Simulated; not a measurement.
Run on MgF2 (P2, 6 atoms in the cell): relaxation of the atoms.

Computed with LDA (PW92), default PAW files made with PBE (plane waves).

The change in words: one atom moved by 0.15 angstrom; relax: default → atoms; relax.f_tol: default → 0.05 eV/Å. Reference geometry:
```
CELL_PARAMETERS angstrom
      4.66720     0.00000     0.00000
      0.00000     4.75863     0.00000
      0.00000     0.00000     3.10779
ATOMIC_POSITIONS crystal
  Mg 0.50000 0.50000 0.50000
  Mg 0.00000 0.00000 0.00000
  F  0.78583 0.17982 0.50000
  F  0.21417 0.82018 0.50000
  F  0.28583 0.32018 0.00000
  F  0.71417 0.67982 0.00000
```

Reference input (self-consistent single point, DFT, LDA (PW92), plane waves, default PAW files made with PBE): basis.ecutwfc = 420 eV; kpoints.mp_grid.grid = 5 5 8; hamiltonian.xc = lda; hamiltonian.pseudopotentials = {kind: paw} (the program's default PAW files); scf.occupations.method = fermi_dirac; scf.occupations.width = 0.05 eV. This run's input differs from it in these lines:

```diff
@@ -6,3 +6,3 @@
   atoms:
-    - { symbol: Mg, position_ang: [2.33360000, 2.37931250, 1.55389600] }
+    - { symbol: Mg, position_ang: [2.33360000, 2.37931250, 1.70389669] }
     - { symbol: Mg, position_ang: [0.00000000, 0.00000000, 0.00000000] }
@@ -21,2 +21,4 @@
   occupations: { method: fermi_dirac, width: 0.05 eV }
+relax:
+  f_tol: 0.05
 output:
```

The program printed (abridged):

```
   [... SCF lines of the steps left out ...]
relax step   1: F+E_penalty+E_count = -6988.38562352 eV  Δ(F+E_penalty+E_count) = +0.000e0 eV  max|allowed force component| = 1.000e0 eV/Å  Δτ_max = 0.0000 Å  (6 SCF iters, dr2 threshold 6.25e-5 eV, accepted)
relax step   2: F+E_penalty+E_count = -6988.41598935 eV  Δ(F+E_penalty+E_count) = -3.037e-2 eV  max|allowed force component| = 8.628e-1 eV/Å  Δτ_max = 0.0282 Å  (5 SCF iters, dr2 threshold 6.25e-5 eV, accepted)
relax step   3: F+E_penalty+E_count = -6988.48446838 eV  Δ(F+E_penalty+E_count) = -6.848e-2 eV  max|allowed force component| = 2.300e-2 eV/Å  Δτ_max = 0.1026 Å  (6 SCF iters, dr2 threshold 4.65e-5 eV, accepted)
relax step   4: F+E_penalty+E_count = -6988.48447044 eV  Δ(F+E_penalty+E_count) = -2.058e-6 eV  max|allowed force component| = 2.291e-2 eV/Å  Δτ_max = 0.0000 Å  (3 SCF iters, accepted)
the relaxation is at rest under the 2 symmetry operations that the run kept from its start: a minimum is not shown …
Stability not checked: this state was not tested for a lower state beside it, because too few of the mixer's solves of this state at the end of the SCF gave a …
Free energy (F): -6988.484470 eV
Internal energy: -6988.484470 eV  (E = F + TS)
E sigma→0 (E₀):  -6988.484470 eV
Fermi energy:    4.737575 eV
--- Forces (eV/Å), atoms counted from 1 ---
  atom   1  Mg     0.00000000     0.00000000    -0.01003178
  atom   2  Mg     0.00000000     0.00000000     0.00157465
   [... lines left out ...]
    - { symbol: Mg, position: [0.0, 0.0, 0.007795648621784672] }
    - { symbol: F, position: [0.8022831986976476, 0.19182540238994245, 0.5078105823836601] }
    - { symbol: F, position: [0.19771680130235247, 0.8081745976100576, 0.5078105823836601] }
    - { symbol: F, position: [0.30212326824390917, 0.3079547792670059, 0.008146721389606407] }
    - { symbol: F, position: [0.6978767317560909, 0.6920452207329941, 0.008146721389606407] }
```

The run converged.  The full log also holds: “iter 5 did not close the SCF: its close was put off for the readings that it lacked (scf_convergence_deferred on its scf_iter line)”.

Summary of the result:
```
Property                                                  Value
------------------------------------------------  -------------
Free energy E − TS (on the zero of these files)   -6988.4845 eV
Top of the valence band (on the code's own zero)        1.50 eV
Gap on the k-point mesh                                 6.43 eV
Pressure                                              -8.96 GPa
Largest force (vector length)                        0.024 eV/Å
Relaxation steps                                              4
```

The starting cell comes from a database of computed structures (which also holds hypothetical and non-ambient phases and stackings), without a prior relaxation at this level. Its lattice was rescaled by up to half a per cent. For this run, on top of that: one atom moved by 0.15 angstrom. The program's pressure includes its estimate of the finite-basis (Pulay) stress. Without the estimate this run gives -9.89 GPa.

Cost on one core of a shared machine: roughly 50 s.

Keys are those of the program.
